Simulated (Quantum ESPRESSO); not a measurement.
**Converging the plane-wave cutoff: Zr (P-3m1, 2 atoms in the cell)**

```
CELL_PARAMETERS angstrom
      1.62308    -2.81125     0.00000
      1.62308     2.81125     0.00000
      0.00000     0.00000     5.17575
ATOMIC_POSITIONS crystal
  Zr 0.33333 0.66667 0.25966
  Zr 0.66667 0.33333 0.75000
```

Method: PBE, SSSP 1.1.2 efficiency (PBE) pseudopotentials (plane waves; Quantum ESPRESSO).

Base settings: ecutwfc = 40 Ry; ecutrho = 320 Ry; occupations = smearing; smearing = gauss; degauss = 0.0073499 Ry; potentials = {Zr: Zr_pbe_v1.uspp.F.UPF}; K_POINTS = automatic 4 4 3 0 0 0; conv_thr = 1e-11 Ry; mixing_beta = 0.7.

Moved along: ecutrho.

The second cell is the first with its lattice scaled by 0.98.

The mesh stays at the base's, so the ladder's end is converged at best in this setting alone.

Only quantities that move along the ladder and can be compared are tabulated.

The count of work is k-points × plane waves × bands × iterations; it is no time. 

The starting cell has typed, rounded lattice constants, without a prior relaxation at this level. Its lattice was rescaled by up to half a per cent. One atom was moved a little off its site on purpose. Without a gap this mesh is coarse (it stands for a supercell whose shortest vector is 13 Å).

Steps (ecutwfc): 14 Ry; 16 Ry; 18 Ry; 20 Ry; 24 Ry; 28 Ry; 32 Ry; 36 Ry; 40 Ry; 44 Ry; 48 Ry; 54 Ry; 60 Ry; 70 Ry; 80 Ry; 96 Ry.

Task: What is the coarsest ecutwfc that holds the pressure within 0.5 GPa of the last step, with all finer ones?

Result: 24 Ry, at 0.12 of the last step's count of work; the step before is off by 3.5 GPa.

Task: What is the coarsest ecutwfc that holds the free energy within 5 meV/atom of the last step, with all finer ones?

Result: 28 Ry, at 0.15 of the last step's count of work; the step before is off by 5.4 meV/atom.

Task: What is the coarsest ecutwfc that holds the energy of the compressed cell less the first within 2 meV/atom of the last step, with all finer ones?

Result: 16 Ry, at 0.068 of the last step's count of work; the step before is off by 30 meV/atom.

```tsv
ecutwfc	free energy less the last step's (meV/atom)	energy of the compressed cell less the first (meV/atom)	pressure (GPa)	largest difference of a force vector from the last step's (eV/Å)	count of work / last
14 Ry	2037.38	56.12	-69.53	0.103	0.047
16 Ry	673.48	27.89	-28.37	0.003	0.068
18 Ry	206.73	26.08	-10.62	0.006	0.076
20 Ry	56.83	26.87	-3.44	0.003	0.088
24 Ry	5.44	26.38	-0.17	0.000	0.12
28 Ry	3.01	26.47	0.00	0.000	0.15
32 Ry	2.46	26.43	0.01	0.000	0.16
36 Ry	2.20	26.42	0.01	0.000	0.23
40 Ry	1.84	26.43	0.01	0.000	0.27
44 Ry	1.59	26.41	0.02	0.000	0.28
48 Ry	1.53	26.40	0.02	0.000	0.32
54 Ry	1.38	26.40	0.01	0.000	0.35
60 Ry	0.89	26.39	0.00	0.000	0.45
70 Ry	0.36	26.37	0.01	0.000	0.51
80 Ry	0.31	26.37	0.02	0.000	0.69
96 Ry	0.00	26.36	0.01	0.000	1.0
```

The energy difference between the two cells stays within 1 meV/atom of the last step's from 18 Ry on, the total only from 60 Ry on: much of the error is common to both cells and cancels.

Two neighbours can agree and both be off: 32 Ry and 36 Ry differ by 0.26 meV/atom in the free energy, yet lie about 2.2 meV/atom from the last step.

At the lowest cutoff the pressure lies 69.5 GPa under the last step's, the usual sign of Pulay stress in an incomplete plane-wave basis.
